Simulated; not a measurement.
CH3 on the 1x1 (100) surface of beta Ga2O3 (cut with top plane Ga + 2 O), one in a 1x1 cell, started at the site 'bridge O-O (span 2.5 Å)'

Host crystal: beta Ga2O3, with a band gap (PBE, scalar-relativistic without spin-orbit coupling).

Calculation: PBE (plane waves to 420 eV, PAW).

Model: 24-atom slab, 10.2 Å thick at the start under the adsorbate (thin: gaps and levels are the slab's own), 6x4x1 mesh, Fermi-Dirac 0.01 eV, dipole correction, 10 atoms held, the rest relaxed; no symmetry held; spin-polarised, no spin-orbit, no U, no dispersion correction. The starting moment vanished. At the end it is bonded to Ga. In PBE this state lies 0.40 eV over the lowest of the starts that converged ('top Ga', where the adsorbate is not bonded to the surface).

| Item | Result |
|---|---|
| adsorption energy against CH4(g) − ½ H2(g) | 2.91 eV |
| gap of the slab | none: with an odd electron count and no moment a band is partly filled, so this state is metallic (the 0.15 eV between filled and empty levels comes from the finite k-mesh) |
| highest filled level on the k-mesh, below the top vacuum level | 5.14 eV |
| change of the step from the bottom to the top vacuum level, against the clean slab | -1.36 eV |
| energy released by relaxation | 8.37 eV |
| height of the binding atom over the mean of the host atoms within 0.3 Å of the top one | 2.315 Å |
| magnetic moment of the cell | 0.00 μB |
| nearest host atoms of the binding atom | Ga at 2.45 Å, O at 3.02 Å, O at 3.02 Å |
| largest move of a host atom | 0.08 Å |
| note | in the relaxation the adsorbate left its starting site by 1.5 Å |
| cost | about 40 core-minutes (a rough figure) |

A negative adsorption energy means that the adsorbate is more stable on the surface than in its reference.
